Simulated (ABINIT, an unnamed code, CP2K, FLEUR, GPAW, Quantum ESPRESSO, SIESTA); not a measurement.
## Code comparison for RuAl (P1, 2 atoms in the cell)

Self-consistent single point, at a second geometry (lattice scaled by 0.98). First geometry:

```
CELL_PARAMETERS angstrom
      2.99000     0.00000     0.00000
      0.00000     2.99000     0.00000
      0.00000     0.00000     2.99000
ATOMIC_POSITIONS crystal
  Al 0.49754 0.49206 0.49458
  Ru 0.00246 0.00794 0.00542
```

Shared settings, as the unnamed code writes them: kpoints.mp_grid.grid = 7 7 7; scf.occupations.method = gaussian; scf.occupations.width = 0.05 eV. Potentials and cutoffs stand in the table.

```csv
code,model,ΔF from the first geometry (meV/atom),pressure (GPa),largest force (eV/Å),cutoff
CP2K,"PBE, GPW, DZVP-MOLOPT-SR-GTH basis, GTH-PBE potentials (GTH_POTENTIALS)",48.7,17.73,0.576,grid 500 Ry
FLEUR,"PBE, all-electron FLAPW (FLEUR), scalar-relativistic valence",–,–,0.588,Kmax 4.5 1/bohr
SIESTA,"GGA PBE, numerical atomic orbitals DZP, PseudoDojo PBE standard norm-conserving potentials (rewritten from UPF to PSML)",55.5,19.34,0.618,grid 300 Ry
unnamed code,"PBE, default PAW files",50.1,18.01,0.567,default
Quantum ESPRESSO,"PBE, SSSP 1.1.2 efficiency (PBE) pseudopotentials",48.8,17.71,0.565,60 Ry
GPAW,"PBE, GPAW PAW datasets PBE (gpaw-data 1.0.1)",54.6,18.93,0.580,600 eV
ABINIT,"PBE, PAW (JTH v2.0 PBE PAW)",51.0,18.23,0.572,21 Ha
```

A dash marks a value that a program does not give, or that is left out as unsure.

On the unnamed code's run: spin polarisation is off.

The spread over the programs that give each value: ΔF from the first geometry within 6.8 meV/atom; pressure within 1.63 GPa; largest force within 0.053 eV/Å.

CP2K and SIESTA use small atom-centred bases, whose incompleteness enters pressures, forces and empty levels differently from a plane-wave cutoff. FLEUR treats all electrons, but the usual bases taken here (sphere radii, linearisation, local orbitals, empty states) were not tested for convergence, so the values are no reference for the others. The unnamed code's pressure is given at a fixed set of plane waves, as the other plane-wave codes print theirs; with its correction for the finite basis it is 18.09 GPa. In the pressure, SIESTA (by 1.22) lies more than 1 GPa from the median of the plane-wave programs.

The starting cell has typed, rounded lattice constants, without a prior relaxation at this level. Its atoms were displaced at random from the sites of space group no. 221. For this run, on top of that: lattice scaled by 0.98.

Left out of this page: Elk (not drawn, or without a comparable value).

Keys are those of the unnamed code.
